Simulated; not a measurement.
Starting structure for Li on the 1x1 (111) surface of fcc Au (the real clean face reconstructs), one in a 2x2 cell, started at the site 'hollow Au-Au-Au over Au at depth 4.8 Å'.

```
CELL_PARAMETERS angstrom
      5.87918     0.00000     0.00000
     -2.93959     5.09152     0.00000
      0.00000     0.00000    26.50000
ATOMIC_POSITIONS crystal
  Au 0.16667 0.33333 0.36414
  Au 0.16667 0.83333 0.36414
  Au 0.66667 0.33333 0.36414
  Au 0.66667 0.83333 0.36414
  Au 0.33333 0.16667 0.45529
  Au 0.33333 0.66667 0.45529
  Au 0.83333 0.16667 0.45529
  Au 0.83333 0.66667 0.45529
  Au 0.00000 0.00000 0.54471
  Au 0.00000 0.50000 0.54471
  Au 0.50000 0.00000 0.54471
  Au 0.50000 0.50000 0.54471
  Au 0.16667 0.33333 0.63586
  Au 0.16667 0.83333 0.63586
  Au 0.66667 0.33333 0.63586
  Au 0.66667 0.83333 0.63586
  Li 0.33333 0.16667 0.71586
```

The numbers are results of PBE (plane waves to 420 eV, PAW), not measurements.

Model: 17-atom slab, 7.2 Å thick at the start under the adsorbate (thin: gaps and levels are the slab's own), 6x6x1 mesh, Fermi-Dirac 0.1 eV, dipole correction, 8 atoms held, the rest relaxed; start symmetry kept, larger cells not searched; no spin, no spin-orbit, no U, no dispersion correction. Held atoms (counted from 1): 1, 2, 3, 4, 5, 6, 7, 8.

Question: Which atoms move most when this structure relaxes, how far, and what energy is gained?

Answer: the energy falls by 0.084 eV. At the end it is bonded to 3 Au. In PBE it is, or lies within 0.03 eV of, the lowest of the starts that converged. Moves over a fifth of the largest (Å, atoms counted from 1):

| atom | Δx | Δy | Δz |
|---|---|---|---|
| Li17 | 0.00 | 0.00 | -0.18 |
| Au16 | 0.00 | 0.00 | 0.11 |
| Au13 | -0.02 | 0.01 | 0.03 |
| Au14 | 0.00 | -0.02 | 0.03 |
| Au15 | 0.02 | 0.01 | 0.03 |

Path of the relaxation:

```
step  E − E_final (eV)  largest force component (eV/Å)
----  ----------------  ------------------------------
1                0.084                           0.615
2                0.008                           0.164
3                0.000                           0.031
4                0.000                           0.012
```
